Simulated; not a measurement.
```yaml
crystal:
  lattice:
    - [3.85161, 0.00000, 0.00000]
    - [-1.92580, 3.33559, 0.00000]
    - [0.00000, 0.00000, 44.46705]
  atoms:
    - { symbol: Si, position: [0.00000, 0.00000, 0.99972] }
    - { symbol: Si, position: [0.00000, 0.00000, 0.05332] }
    - { symbol: Si, position: [0.33333, 0.66667, 0.07132] }
    - { symbol: Si, position: [0.33333, 0.66667, 0.12486] }
    - { symbol: Si, position: [0.00000, 0.00000, 0.14287] }
    - { symbol: Si, position: [0.00000, 0.00000, 0.19642] }
    - { symbol: Si, position: [0.33333, 0.66667, 0.21443] }
    - { symbol: Si, position: [0.33333, 0.66667, 0.26797] }
    - { symbol: Si, position: [0.00000, 0.00000, 0.28597] }
    - { symbol: Si, position: [0.00000, 0.00000, 0.33956] }
    - { symbol: Si, position: [0.33333, 0.66667, 0.35751] }
    - { symbol: Si, position: [0.33333, 0.66667, 0.41071] }
    - { symbol: Si, position: [0.66667, 0.33333, 0.42858] }
    - { symbol: Si, position: [0.66667, 0.33333, 0.48178] }
    - { symbol: Si, position: [0.00000, 0.00000, 0.49972] }
    - { symbol: Si, position: [0.00000, 0.00000, 0.55332] }
    - { symbol: Si, position: [0.66667, 0.33333, 0.57132] }
    - { symbol: Si, position: [0.66667, 0.33333, 0.62486] }
    - { symbol: Si, position: [0.00000, 0.00000, 0.64287] }
    - { symbol: Si, position: [0.00000, 0.00000, 0.69642] }
    - { symbol: Si, position: [0.66667, 0.33333, 0.71443] }
    - { symbol: Si, position: [0.66667, 0.33333, 0.76797] }
    - { symbol: Si, position: [0.00000, 0.00000, 0.78597] }
    - { symbol: Si, position: [0.00000, 0.00000, 0.83956] }
    - { symbol: Si, position: [0.66667, 0.33333, 0.85751] }
    - { symbol: Si, position: [0.66667, 0.33333, 0.91071] }
    - { symbol: Si, position: [0.33333, 0.66667, 0.92858] }
    - { symbol: Si, position: [0.33333, 0.66667, 0.98178] }
```

Computed with PBE (plane waves to 420 eV, PAW). Scalar-relativistic, without spin–orbit coupling; PBE gaps are too small against experiment. Its k-point mesh 9×9×1, Fermi–Dirac width 0.01 eV.

Task: This stack holds a planar fault. Which, and at what energy?

Result: 2 × I2 fault in 2H of Si (in a parent form that need not be the stable one), layers hhhhhcchhhhhcc; about -66 mJ/m² each.
